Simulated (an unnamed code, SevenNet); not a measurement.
# Lattice parameter a of cubic perovskite SrVO₃: levels of theory against measurement

Reference value: 3.842 Å (measured, temperature not stated, no zero-point or thermal correction; as tabulated in Marks et al. (2021), arXiv:2103.05797).

| level (code) | value (Å) | difference (%) |
|---|---|---|
| SevenNet-0 | 3.907 | +1.69 |
| LDA (unnamed code) | 3.773 | -1.80 |
| PBE (unnamed code) | 3.858 | +0.42 |
| rVV10 (unnamed code) | 3.871 | +0.75 |
| r²SCAN-D4 (unnamed code) | 3.821 | -0.55 |

The reference's temperature isn't stated, so close values are not ranked against it. Off by more than 1.25 %, or 1.75 % on the side where a correction would as a rule narrow the miss (bounds picked here): LDA (-1.80 %), SevenNet-0 (+1.69 %).

The reference isn't brought to a static lattice, while the calculations are for one, so the differences are not the levels' errors alone. A static lattice is as a rule a little smaller than the measured one. The crystal itself was run without spin with LDA, PBE, rVV10, r²SCAN-D4; a magnetic state was not tried in these runs. rVV10, r²SCAN-D4: the run has no spin polarisation, so it can have missed a magnetic state. Cutoffs and k meshes differ between the levels. The unnamed code's density-functional and Hartree–Fock values are scalar-relativistic unless marked +SOC, with PAW data made under PBE.

Machine-learned potentials (SevenNet-0) are trained on DFT data: a solid inside that data is no test of them.

Differences are worked out from the printed values.

The unnamed code is a program for electronic structure.
